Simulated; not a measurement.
Related cells compared by their band gap.

Cell A: Si(GeN2)2 (spinel, Fd-3m), 14 atoms in the cell; this is a cell whose start was taken from, or built on, an entry of a structure database, and that this text hasn't matched to a measured one, k-point mesh 8×8×8 on the run's own vectors.
```
CELL_PARAMETERS angstrom
      0.00000     4.06991     4.06991
      4.06991     0.00000     4.06991
      4.06991     4.06991     0.00000
ATOMIC_POSITIONS crystal
  Ge 0.62500 0.62500 0.62500
  Ge 0.62500 0.12500 0.62500
  Ge 0.12500 0.62500 0.62500
  Ge 0.62500 0.62500 0.12500
  Si 0.00000 0.00000 0.00000
  Si 0.25000 0.25000 0.25000
  N  0.37843 0.37843 0.86470
  N  0.87157 0.87157 0.87157
  N  0.37843 0.86470 0.37843
  N  0.38530 0.87157 0.87157
  N  0.86470 0.37843 0.37843
  N  0.87157 0.38530 0.87157
  N  0.37843 0.37843 0.37843
  N  0.87157 0.87157 0.38530
```

Cell B: Si2GeN4 (spinel, Fd-3m), 14 atoms in the cell; this is a cell whose start was taken from, or built on, an entry of a structure database, and that this text hasn't matched to a measured one, k-point mesh 8×8×8 on the run's own vectors.
```xyz
14
Lattice="0.0000 3.9770 3.9770 3.9770 0.0000 3.9770 3.9770 3.9770 0.0000" Properties=species:S:1:pos:R:3 pbc="T T T"
Si     0.9943     0.9943     0.9943
Si     2.9828     0.9943     2.9828
Si     0.9943     2.9828     2.9828
Si     2.9828     2.9828     0.9943
Ge     3.9770     3.9770     3.9770
Ge     5.9655     5.9655     5.9655
N      4.8776     4.8776     7.0535
N      2.8890     2.8890     2.8890
N      4.8776     7.0535     4.8776
N      2.8890     5.0650     5.0650
N      7.0535     4.8776     4.8776
N      5.0650     2.8890     5.0650
N      7.0535     7.0535     7.0535
N      5.0650     5.0650     2.8890
```

All numbers come from an electronic-structure code, plane waves with PAW, its PAW set soft_1, cutoff 420 eV, 500 eV for r2SCAN. The structures are at rest with PBE; other levels are single points on them. Neutral cells; Fermi-Dirac smearing of at most 0.05 eV in the solids, energies taken to zero width. The lattices are those relaxed with PBE, so at other levels the solids can be strained, which adds to the spread. The structures are the rest points that the relaxations reached, not proven lowest. Spin-orbit coupling is left out. A dispersion term ran beside these levels; it doesn't touch the electrons. Gaps are highest filled to lowest empty Kohn-Sham level on the run's k-point mesh, states of defects and surfaces included; edges off the mesh make the true gap smaller, and under 0.08 eV counts as none; a gap is called direct where the least direct separation is within 0.02 eV of it.

Q: Give the band gap (eV) at the level PBE, cell by cell.

A: 
```csv
cell,PBE
A,1.65 (direct)
B,3.02 (indirect)
```

With PBE the value of B exceeds that of A by 1.37 eV.

Q: And at the other levels?

A: 
```json
[
 {"system": "A", "r2SCAN": "2.11 (direct)"},
 {"system": "B", "r2SCAN": "3.54 (indirect)"}
]
```

With r2SCAN the value of B exceeds that of A by 1.43 eV.
